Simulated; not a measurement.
Most stable of the computed structures of the (111) surface of silicon (Si plane on top) against the chemical potentials. Δμ(H) counts from half an H2 molecule at 0 K. Candidates: (√3x√3)R30° T4 adatoms; c(2x4) T4 adatoms; c(2x8) T4 adatoms; 3x3 dimer-adatom-stacking-fault structure; 2x2 T4 adatoms; 5x5 dimer-adatom-stacking-fault structure; H on every top atom. Reservoirs: Si: silicon. These are constructed structures in small cells; real faces may alloy, dewet or reconstruct in larger ones, and not all known structures of the face are among them. Slabs of about 10 Å, Fermi-Dirac smearing of 0.025 eV. Bottom of the slabs: one H an atom. Relaxed from the named starts with such symmetry as they have, on meshes of like density; energies extrapolated to zero smearing; spin only where a row says so; no spin-orbit coupling, no U. Brackets mark spin-polarised runs, whose order is one that fits the cell.

Computed with PBE (plane waves to 420 eV, PAW).

```
Δμ(H) (eV)                           lowest structure
----------  -----------------------------------------
-2.0                                                …
-1.5                                                …
-1.0        5x5 dimer-adatom-stacking-fault structure
-0.5                                                …
0.0                               H on every top atom
```

Problem. Some entries are withheld; supply them.

Solution. 
- -2.0, lowest structure: 5x5 dimer-adatom-stacking-fault structure
- -1.5, lowest structure: 5x5 dimer-adatom-stacking-fault structure
- -0.5, lowest structure: H on every top atom
